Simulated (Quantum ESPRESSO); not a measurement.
Checking a run of Quantum ESPRESSO on MgSb2O6 (P4_2/mnm, 18 atoms in the cell). The aim is a self-consistent single point with DFT, LDA (PZ), plane waves, GBRV 1.5 ultrasoft (LDA) pseudopotentials.

Cell that was meant: a = 4.6624 Å, b = 4.6624 Å, c = 9.2637 Å, α = 90.00°, β = 90.00°, γ = 90.00°.

Part of the input:

```fortran
  ibrav = 0
  nat = 18
  ntyp = 3
  ecutwfc = 12
  ecutrho = 60
  occupations = 'smearing'
  smearing = 'gauss'
  degauss = 0.000734986
```

Log, with long lists cut:

```
     Message from routine setup:
     using ibrav=0 with symmetry is DISCOURAGED, use correct ibrav instead
     G-vector sticks info
   [... lines left out ...]
        k(    1) = (   0.0000000   0.0000000   0.0000000), wk =   0.0185185
        k(    2) = (   0.0000000   0.0000000   0.1677665), wk =   0.0370370
        k(    3) = (   0.0000000   0.1666667   0.0000000), wk =   0.0740741
   [... 17 lines left out ...]

     Dense  grid:    10679 G-vectors     FFT dimensions: (  24,  24,  48)

     Smooth grid:     7643 G-vectors     FFT dimensions: (  20,  20,  40)

     Initial potential from superposition of free atoms

     starting charge     147.3995, renormalised to     152.0000
     Self-consistent Calculation

     iteration #  1     ecut=    12.00 Ry     beta= 0.70

     total energy              =   -1260.47249488 Ry
     estimated scf accuracy    <      50.74563113 Ry

     iteration #  2     ecut=    12.00 Ry     beta= 0.70

     negative rho (up, down):  4.114E-03 0.000E+00

     total energy              =   -1261.39102880 Ry
     estimated scf accuracy    <      35.61032887 Ry

     iteration #  3     ecut=    12.00 Ry     beta= 0.70

     total energy              =   -1272.54823763 Ry
     estimated scf accuracy    <      11.11539121 Ry

   [... 8 blocks of this kind left out ...]

     iteration # 12     ecut=    12.00 Ry     beta= 0.70

     total energy              =   -1273.16116790 Ry
     estimated scf accuracy    <       0.00000001 Ry

     iteration # 13     ecut=    12.00 Ry     beta= 0.70
     End of self-consistent calculation

     the Fermi energy is     9.7607 ev

!    total energy              =   -1273.16116790 Ry
     estimated scf accuracy    <          1.9E-10 Ry
     smearing contrib. (-TS)   =      -0.00011271 Ry
     internal energy E=F+TS    =   -1273.16105519 Ry

     convergence has been achieved in  13 iterations

     Forces acting on atoms (cartesian axes, Ry/au):

     atom    1 type  1   force =     0.00000000    0.00000000    0.00000000
     atom    2 type  1   force =     0.00000000    0.00000000    0.00000000
     atom    3 type  2   force =     0.00000000    0.00000000   -0.02540126
     atom    4 type  2   force =     0.00000000    0.00000000    0.02540126
   [... lines left out ...]

     Total force =     0.130205     Total SCF correction =     0.000048

          total   stress  (Ry/bohr**3)                   (kbar)     P=   -23525.60
  -0.16023354   0.00000000   0.00000000       -23571.17        0.00        0.00
   0.00000000  -0.16023354   0.00000000            0.00   -23571.17        0.00
   0.00000000   0.00000000  -0.15930428            0.00        0.00   -23434.47

   JOB DONE.
```

Problem. Is this run sound? If not, what is wrong?

Solution. The run is not sound. The fault is a basis or grid far too coarse for these potentials. Far below the cutoff that the potentials were made for, the basis cannot represent the orbitals near the nuclei, and energies, forces and above all the stress go wrong. To fix it, restore the cutoff that the potentials need and check convergence. The run converged in 13 iterations without an error; against the sound input the free energy rises by 78.1 eV/atom, the pressure goes from -0.94 to -2353 GPa, the largest force goes from 0.229 to 1.158 eV/Å and no clean gap remains on the mesh (levels overlap or are partly filled), against 1.37 eV before.

An input that runs soundly differs in these lines (not the only fix; some lines may just follow from the change or write a value another way):
```diff
-  ecutwfc = 12
-  ecutrho = 60
+  ecutwfc = 40
+  ecutrho = 200
```

With that input, the run converged in 10 iterations: free energy E − TS -18727.5774 eV; top of the valence band (on the code's own zero) 8.74 eV; gap on the k-point mesh 1.37 eV; pressure -0.94 GPa; largest force (vector length) 0.229 eV/Å (DFT, LDA (PZ), plane waves, GBRV 1.5 ultrasoft (LDA) pseudopotentials).

On the sound input: the starting cell comes from a database of computed structures (which also holds hypothetical and non-ambient phases and stackings), without a prior relaxation at this level. Spin-orbit coupling is off.
